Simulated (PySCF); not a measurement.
PySCF 2.14.0, HF/def2-svp, df: COc1ccc(-c2cc(F)c(-c3ccc(SC)s3)s2)s1, 31 atoms. The geometry is a generated start, not checked to be a minimum at this level.

```yaml
task: energy
method: hf
basis: def2-svp
two_electron_scheme: density fitting
mf.init_guess: minao (default)
mf.DIIS: CDIIS (default)
mf.diis_space: 8 (default)
mf.conv_tol: 1e-09 (default)
basis_functions: 351
```

On 4 threads, 1 BLAS thread. Build: conda-forge: OpenMP (GNU), OpenBLAS with its own threads, libcint, Libxc. One run each, on a shared machine, so no times are given.

Values of mol.max_memory tried: 8000 MB, 4000 MB, 2000 MB, 1000 MB, 500 MB, 300 MB, 200 MB.

Task: How low can the memory setting go, and what changes on the way?

Result: It runs down to 200 MB, the lowest tried, with the same result. At 8000 MB: fitted integrals in memory. From 1000 MB down: fitted integrals in a file.

```csv
mol.max_memory,path,peak memory
8000 MB,fitted integrals in memory,1.9 GiB
4000 MB,fitted integrals in memory,1.9 GiB
2000 MB,fitted integrals in memory,1.3 GiB
1000 MB,fitted integrals in a file,0.56 GiB
500 MB,fitted integrals in a file,0.34 GiB
300 MB,fitted integrals in a file,0.26 GiB
200 MB,fitted integrals in a file,0.22 GiB
```

Peak memory is the kernel's count for the largest process, libraries included and scratch files not. The peak passes the setting at 200 MB: it is no hard cap.
